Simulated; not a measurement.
Consider this model of liquid or glassy (it is in mid-quench) Ta8Si10O40. The frame is taken from the quench, at a set temperature of 1350 K (mean kinetic temperature of the ramp that ends there 2130 K), run with the CHGNet potential and a short-range wall. O atoms were pushed apart under 1.9 Å during the dynamics, to hinder bonds among them. The volume is set by the preparation, not predicted. It is a model cell: composition and starting density were chosen by hand, and all elements were melted together. The stretch lasted under a few ps.

```yaml
crystal:
  lattice:
    - [9.38220, 0.00000, 0.00000]
    - [0.00000, 9.38220, 0.00000]
    - [0.00000, 0.00000, 9.38220]
  atoms:
    - { symbol: Ta, position: [0.84976, 0.44739, 0.02111] }
    - { symbol: Ta, position: [0.60168, 0.00920, 0.20166] }
    - { symbol: Ta, position: [0.07333, 0.70452, 0.17253] }
    - { symbol: Ta, position: [0.22808, 0.60534, 0.81017] }
    - { symbol: Ta, position: [0.26679, 0.99095, 0.95937] }
    - { symbol: Ta, position: [0.76185, 0.10086, 0.84491] }
    - { symbol: Ta, position: [0.87132, 0.75659, 0.69534] }
    - { symbol: Ta, position: [0.34399, 0.75421, 0.44554] }
    - { symbol: Si, position: [0.50239, 0.97443, 0.68384] }
    - { symbol: Si, position: [0.99174, 0.17267, 0.52683] }
    - { symbol: Si, position: [0.15588, 0.26705, 0.87699] }
    - { symbol: Si, position: [0.28308, 0.06656, 0.47702] }
    - { symbol: Si, position: [0.29989, 0.26467, 0.23125] }
    - { symbol: Si, position: [0.64055, 0.52485, 0.52020] }
    - { symbol: Si, position: [0.88096, 0.92709, 0.38711] }
    - { symbol: Si, position: [0.57171, 0.65148, 0.75423] }
    - { symbol: Si, position: [0.99613, 0.39786, 0.32177] }
    - { symbol: Si, position: [0.59416, 0.35405, 0.23724] }
    - { symbol: O, position: [0.72269, 0.92857, 0.34603] }
    - { symbol: O, position: [0.57930, 0.11789, 0.76778] }
    - { symbol: O, position: [0.95953, 0.85377, 0.25304] }
    - { symbol: O, position: [0.51022, 0.63325, 0.45357] }
    - { symbol: O, position: [0.71681, 0.65325, 0.83225] }
    - { symbol: O, position: [0.92004, 0.87362, 0.55755] }
    - { symbol: O, position: [0.24734, 0.21338, 0.04540] }
    - { symbol: O, position: [0.89388, 0.13775, 0.69014] }
    - { symbol: O, position: [0.41890, 0.63138, 0.88160] }
    - { symbol: O, position: [0.15885, 0.35138, 0.27981] }
    - { symbol: O, position: [0.55698, 0.49172, 0.66578] }
    - { symbol: O, position: [0.19121, 0.11506, 0.81777] }
    - { symbol: O, position: [0.42428, 0.38975, 0.21528] }
    - { symbol: O, position: [0.31712, 0.12745, 0.32603] }
    - { symbol: O, position: [0.75997, 0.02539, 0.05014] }
    - { symbol: O, position: [0.04379, 0.69957, 0.76220] }
    - { symbol: O, position: [0.18941, 0.62649, 0.00840] }
    - { symbol: O, position: [0.37723, 0.92652, 0.79654] }
    - { symbol: O, position: [0.11883, 0.89659, 0.03805] }
    - { symbol: O, position: [0.74948, 0.30835, 0.87722] }
    - { symbol: O, position: [0.79418, 0.90729, 0.79293] }
    - { symbol: O, position: [0.41932, 0.08508, 0.57424] }
    - { symbol: O, position: [0.17528, 0.17860, 0.54853] }
    - { symbol: O, position: [0.91307, 0.63843, 0.03669] }
    - { symbol: O, position: [0.94166, 0.08118, 0.39587] }
    - { symbol: O, position: [0.98166, 0.57121, 0.31840] }
    - { symbol: O, position: [0.58739, 0.80258, 0.64958] }
    - { symbol: O, position: [0.66286, 0.40720, 0.38802] }
    - { symbol: O, position: [0.79968, 0.59544, 0.56858] }
    - { symbol: O, position: [0.47748, 0.90133, 0.33171] }
    - { symbol: O, position: [0.91618, 0.34433, 0.18073] }
    - { symbol: O, position: [0.00644, 0.34893, 0.91629] }
    - { symbol: O, position: [0.59552, 0.19416, 0.26079] }
    - { symbol: O, position: [0.44086, 0.02264, 0.06836] }
    - { symbol: O, position: [0.93747, 0.36051, 0.48452] }
    - { symbol: O, position: [0.30584, 0.66802, 0.62192] }
    - { symbol: O, position: [0.21935, 0.91784, 0.45595] }
    - { symbol: O, position: [0.26185, 0.67876, 0.25260] }
    - { symbol: O, position: [0.25333, 0.38216, 0.78326] }
    - { symbol: O, position: [0.67993, 0.45366, 0.13218] }
```

These are PBE, scalar-relativistic without spin-orbit coupling (plane waves to 420 eV, PAW) values and carry that method's errors. Sampling: the zone centre alone; Fermi-Dirac width 0.1 eV; no spin polarisation.

Q: What static pressure (without the ions' kinetic part) does the frame have on this sampling and cutoff?

A: 1.31 GPa

Q: What forces act on the atoms?

A: 
```csv
atom,Fx,Fy,Fz
Ta1,-1.04,-1.37,-1.91
Ta2,-0.44,-2.42,-1.30
Ta3,-0.94,-0.86,-0.49
Ta4,1.86,-3.74,1.44
Ta5,2.63,2.33,0.65
Ta6,0.64,3.02,1.76
Ta7,-3.60,-5.62,2.19
Ta8,3.36,-2.25,-5.45
Si9,-0.30,0.49,1.59
Si10,-0.28,4.39,4.41
Si11,0.89,4.20,2.14
Si12,-0.09,2.72,1.06
Si13,-2.00,2.57,-3.28
Si14,0.97,0.42,-2.95
Si15,2.10,-2.76,0.52
Si16,-4.07,-1.97,1.59
Si17,0.49,1.48,1.30
Si18,-0.70,5.69,1.58
O19,-1.25,-0.03,0.12
O20,0.01,-2.68,-0.81
O21,1.08,-0.72,0.53
O22,0.37,0.18,-1.38
O23,2.20,-0.28,1.28
O24,0.74,2.27,-5.73
O25,-0.22,-0.23,0.76
O26,2.23,0.84,-3.02
O27,2.18,1.16,-2.85
O28,0.46,-0.16,0.75
O29,-0.12,0.88,1.42
O30,-1.46,-1.63,-0.84
O31,-0.89,-1.53,0.11
O32,0.82,0.97,-2.78
O33,-2.02,0.64,0.08
O34,2.00,-0.54,0.56
O35,-0.98,-0.11,-1.38
O36,-0.26,-1.28,0.34
O37,0.37,-0.94,0.29
O38,0.58,-0.20,1.80
O39,0.14,0.76,1.18
O40,2.37,-1.84,0.61
O41,-4.38,0.35,0.08
O42,0.63,-0.96,0.69
O43,0.99,2.60,-0.65
O44,1.57,1.35,-1.46
O45,-2.19,2.91,0.50
O46,-0.44,1.05,2.42
O47,-1.24,0.92,-0.33
O48,-1.62,-0.95,0.20
O49,-0.63,-0.93,-0.68
O50,1.79,-0.51,-0.26
O51,0.79,-3.89,0.31
O52,-0.04,-1.00,-0.02
O53,2.05,-4.26,-0.35
O54,-1.66,0.45,0.50
O55,-1.59,-3.29,0.60
O56,-0.19,1.33,3.52
O57,-1.37,2.46,0.97
O58,-0.29,0.54,-1.96
```
(forces in eV/Å)
